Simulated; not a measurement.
Start of a relaxation of (MgSe)4/(CdSe)5 zinc blende (111) superlattice on CdSe (MgSe and CdSe held in this type, which need not be the stable form):

```xyz
18
Lattice="4.3813 0.0000 0.0000 -2.1906 3.7943 0.0000 0.0000 0.0000 31.3723" Properties=species:S:1:pos:R:3 pbc="T T T"
Mg     0.0000     0.0000     0.0000
Se     0.0000     0.0000     2.5287
Mg     0.0000     2.5295     3.3716
Se     0.0000     2.5295     5.9002
Mg     2.1906     1.2648     6.7431
Se     2.1906     1.2648     9.2718
Mg     0.0000     0.0000    10.1147
Se     0.0000     0.0000    12.6433
Cd     0.0000     2.5295    13.5376
Se     0.0000     2.5295    16.2206
Cd     2.1906     1.2648    17.1149
Se     2.1906     1.2648    19.7978
Cd     0.0000     0.0000    20.6921
Se     0.0000     0.0000    23.3750
Cd     0.0000     2.5295    24.2693
Se     0.0000     2.5295    26.9522
Cd     2.1906     1.2648    27.8465
Se     2.1906     1.2648    30.5294
```

Calculation: PBE (plane waves to 420 eV, PAW). Scalar-relativistic, without spin–orbit coupling. Its k-point mesh 6×6×1, Fermi–Dirac width 0.01 eV.

Held fixed: cell quantities a, b, angles; free forces relaxed under 0.02 eV/Å.

What does it relax into, and how much energy is released?

The energy falls by 0.060 eV, and the end has space group P3m1, which the start had and the run cannot lower.

```xyz
18
Lattice="4.3813 0.0000 0.0000 -2.1906 3.7943 0.0000 0.0000 0.0000 31.3721" Properties=species:S:1:pos:R:3 pbc="T T T"
Mg     0.0000     0.0000    -0.0614
Se     0.0000     0.0000     2.5389
Mg     0.0000     2.5295     3.3167
Se     0.0000     2.5295     5.9148
Mg     2.1906     1.2648     6.6931
Se     2.1906     1.2648     9.2914
Mg     0.0000     0.0000    10.0614
Se     0.0000     0.0000    12.6581
Cd     0.0000     2.5295    13.5557
Se     0.0000     2.5295    16.2377
Cd     2.1906     1.2648    17.1290
Se     2.1906     1.2648    19.8132
Cd     0.0000     0.0000    20.7050
Se     0.0000     0.0000    23.3893
Cd     0.0000     2.5295    24.2808
Se     0.0000     2.5295    26.9652
Cd     2.1906     1.2648    27.8652
Se     2.1906     1.2648    30.5528
```
